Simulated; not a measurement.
A structure of Mg-slab on MoS2 (a run towards one local minimum of the spacing) (MoS2 trigonal-prismatic (1H); facing atoms over hollows or bridges; layers strained to one cell) off equilibrium:

```yaml
crystal:
  lattice:
    - [3.15398, 0.00000, 0.00000]
    - [-1.57699, 2.73143, 0.00000]
    - [0.00000, 0.00000, 31.70000]
  atoms:
    - { symbol: S, position: [0.66667, 0.33333, 0.28391] }
    - { symbol: Mo, position: [0.33333, 0.66667, 0.33312] }
    - { symbol: S, position: [0.66667, 0.33333, 0.38233] }
    - { symbol: Mg, position: [0.00000, 0.00000, 0.47382] }
    - { symbol: Mg, position: [0.66667, 0.33333, 0.55457] }
    - { symbol: Mg, position: [0.00000, 0.00000, 0.63533] }
    - { symbol: Mg, position: [0.66667, 0.33333, 0.71609] }
```

Computed with PBE+D3(BJ) (plane waves to 420 eV, PAW). Spin–orbit coupling is left out; the runs are not spin-polarised. Its k-point mesh 15×15×1, Fermi–Dirac width 0.05 eV. A dipole correction is on.

### Question
What forces act on the atoms (eV/Å, in the order given)?

### Answer
```
atom     Fx     Fy      Fz
----  -----  -----  ------
S1    0.000  0.000  -0.158
Mo2   0.000  0.000  -0.248
S3    0.000  0.000   0.525
Mg4   0.000  0.000  -0.164
Mg5   0.000  0.000   0.041
Mg6   0.000  0.000  -0.067
Mg7   0.000  0.000   0.072
```
